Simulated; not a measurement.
Take Au in the fcc (Cu type) structure (space group Fm-3m, No. 225; relaxed with 0.1 eV smearing) as the base.

```
CELL_PARAMETERS angstrom
      0.00000     2.04148     2.04148
      2.04148     0.00000     2.04148
      2.04148     2.04148     0.00000
ATOMIC_POSITIONS crystal
  Au 0.00000 0.00000 0.00000
```

Cartesian axes are those of the cell as printed. Under biaxial strain the cell is relaxed out of plane; under uniaxial strain the other cell strains are held at zero.

All numbers come from DFT with PBEsol, PAW potentials and a 420 eV plane-wave cutoff, without spin-orbit coupling.

One change was made to it. Results:

The pressure goes from zero to -13.9 GPa; the energy increases by 97 meV/atom.

**Question.** What was done to the base?
(A) isotropic strain +3.72 %
(B) biaxial strain −3.86 %, plane normal [110]
(C) uniaxial strain ε_yy = −0.59 %
(D) biaxial strain +1.97 %, plane normal [111]
(E) biaxial strain −1.80 %, plane normal [001]

**Answer.** A, isotropic strain +3.72 %. For comparison, the energy relative to the base in the other runs: uniaxial strain ε_yy = −0.59 % gives +0.4 meV/atom; biaxial strain −3.86 %, plane normal [110] gives +17 meV/atom; biaxial strain +1.97 %, plane normal [111] gives +6.2 meV/atom; biaxial strain −1.80 %, plane normal [001] gives +3.3 meV/atom.

Whether these cells are dynamically stable was not tested.
